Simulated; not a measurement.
The starting structures come from a database of crystals and need not be the phases stable at ambient conditions.

 Where the default PAW files enter, the runs use the earlier of the program's two default sets.

```yaml
crystal:
  lattice:
    - [5.17526, 0.00000, 0.00000]
    - [0.00000, 5.17526, 0.00000]
    - [0.00000, 0.00000, 5.17526]
  atoms:
    - { symbol: Sn, position: [0.00000, 0.50000, 0.50000] }
    - { symbol: Sn, position: [0.50000, 0.50000, 0.00000] }
    - { symbol: Sn, position: [0.50000, 0.00000, 0.50000] }
    - { symbol: Sn, position: [0.00000, 0.00000, 0.00000] }
    - { symbol: O, position: [0.66110, 0.83890, 0.83890] }
    - { symbol: O, position: [0.33890, 0.16110, 0.16110] }
    - { symbol: O, position: [0.83890, 0.16110, 0.33890] }
    - { symbol: O, position: [0.16110, 0.83890, 0.66110] }
    - { symbol: O, position: [0.16110, 0.66110, 0.16110] }
    - { symbol: O, position: [0.83890, 0.33890, 0.83890] }
    - { symbol: O, position: [0.33890, 0.33890, 0.66110] }
    - { symbol: O, position: [0.66110, 0.66110, 0.33890] }
```

Space group of this cell: Pa-3. The cell is taken as given; by r2SCAN its mean pressure is -9.1 GPa.

Computed with r2SCAN (plane waves, PAW).

The current runs along the normal of the first two printed vectors; no spin-orbit coupling. Scaled by the factor s: the length along the current (ions clamped). Meshes 6×6×6 and 6×6 across the current in all rows.

```
s     mean pressure (GPa)  slowest mid-gap decay constant κ (1/Å)
----  -------------------  --------------------------------------
0.97                 -2.9                                   0.133
1.00                 -9.1                                   0.116
1.03                -14.2                                       ?
```

Take the slope of the slowest mid-gap decay constant κ against ln s from the two given rows, extrapolate to s = 1.03, and say what the run there gives.

Slope = (0.133 − 0.116) / ln 0.97 = -0.558 1/Å. The line gives 0.116 + (-0.558) × ln 1.03 = 0.100 1/Å. The run gives 0.099 1/Å, which agrees with the line to within the rounding of the values.
